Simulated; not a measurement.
```xyz
35
Lattice="3.7985 -0.0001 0.1449 -0.0010 3.7983 0.0833 0.5000 -0.7642 34.9042" Properties=species:S:1:pos:R:3 pbc="T T T"
Ti     2.2320     0.3404     2.4706
Ti     0.2232     0.1797     9.5949
O      2.5339     0.2428     0.2310
O      2.4330     2.2323     2.9203
O      0.5466     0.3793     2.1028
O      2.2609     0.2945     4.4801
Ti     0.3119     2.1252     7.2094
Ti     2.3262     2.1993     4.8597
O      0.3823     2.1731     5.2691
O      0.2919     0.2191     7.6491
O      2.2250     2.1396     6.9242
O      0.2389     2.0824     9.2799
Ti     2.0394     0.1197    12.0905
O      2.1048     0.1646    10.1469
O      2.0117     2.0085    12.6122
O      0.1442     0.1286    11.6622
O      1.9479     0.0740    14.1621
Ti    -0.0445     1.8691    16.9274
Ti     1.9334     1.9843    14.5580
O      0.0158     1.9590    14.9676
O     -0.0801    -0.0230    17.4589
O      1.8541     1.8928    16.6265
O     -0.1389     1.8583    18.9279
Si     1.6962    -0.0678    20.6028
Si     3.6465     3.6069    19.3920
Si     3.4914     1.7465    23.4708
Si     1.6454     1.7983    22.0064
Si     1.4863    -0.2129    26.1220
Si     3.4386    -0.1833    24.8081
Si     3.2789     1.6278    29.0032
Si     1.4326     1.6553    27.5460
Si     1.2736    -0.3697    31.6582
Si     3.2258    -0.3028    30.3449
Si     3.0753     1.8823    34.4203
Si     1.2236     1.4847    33.0888
```

The first 23 atoms are the substrate (TiO2-ana), the rest the film (Si).

Methods: PBE (plane waves to 420 eV, PAW); HSE06 (plane waves to 420 eV, PAW). Geometries and values that name no level are of the first. No spin–orbit coupling; PBE gaps are too small against experiment. Its k-point mesh 6×6×1, Fermi–Dirac width 0.05 eV. HSE06 ran on meshes of its own (5×5×7, 3×3×3); its edges and gaps are taken over the mesh and over extra points off it, mostly where PBE has its edges.

**Question.** Describe the bonding at the interfaces and give the band alignment.

**Answer.** A periodic stack without vacuum, silicon (0 0 1) on anatase TiO2 (0 0 1) (film strained to the substrate, started from cuts of the bulks and a machine-learned relaxation; metallic at this level, with no gap by band count): substrate slab Ti7O16, film Si12, surface cells [[0, 1], [-1, 0]] and [[1, 0], [1, 1]], film strained by -1.8 and -1.8 %, outermost planes O/O and Si/Si as cut, which need not be the usual terminations and can put a slab off its formula.
```
Quantity                                                                                                                                         Value
-----------------------------------------------------------------------------------------------------------------------------  -----------------------
interface area                                                                                                                                 14.4 Å²
period                                                                                                                                         34.87 Å
gaps between the outermost planes at the two interfaces                                                                                0.28 and 0.77 Å
O–Si contacts across the interfaces within 1.22 times the sum of covalent radii                                                         4, mean 1.79 Å
Si–Ti contacts across the interfaces within 1.22 times the sum of covalent radii                                                        2, mean 2.97 Å
valence offset, film less substrate (PBE, at the middle of a substrate layer that carries a field)                                            +1.37 eV
valence offset, film less substrate (HSE06 edges on the PBE line-up, at the middle of a substrate layer that carries a field)                 +2.03 eV
conduction offset (HSE06 edges on the PBE line-up, at the middle of a substrate layer that carries a field)                                   -0.62 eV
spin-polarised check at this geometry                                                                                          falls back to no moment
slope of the mean potential energy in the substrate                                                                                     -7.7 MV/cm × e
```
